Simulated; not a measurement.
# What La on a Li site, symmetric start does to Li

Base system: a 12-atom supercell of Li in the bcc (W type) structure (space group Im-3m, No. 229; a = 3.4352 Å) at its relaxed geometry.

Now apply this change: a neutral La on a Li site, symmetric start, atoms relaxed at fixed cell.

All numbers come from PBE, no SOC. k-mesh 6×6×5 (Γ-centred); smearing 0.05 eV (Fermi–Dirac).

```json
[
 {"quantity": "energy gained by relaxation", "base": "–", "changed": "0.19 eV", "shift": "–"},
 {"quantity": "largest displacement of a host atom from its site in the perfect cell", "base": "–", "changed": "0.27 Å", "shift": "–"},
 {"quantity": "mean distance from the defect site to its nearest host atoms", "base": "2.97 Å", "changed": "3.10 Å", "shift": "+0.13 Å"}
]
```

In so small a cell the defect repeats every few ångströms: this is an ordered compound, not a dilute defect. The defect started on the symmetric site and kept its symmetry, so it may sit on a saddle. The defect cell is not spin-polarised.
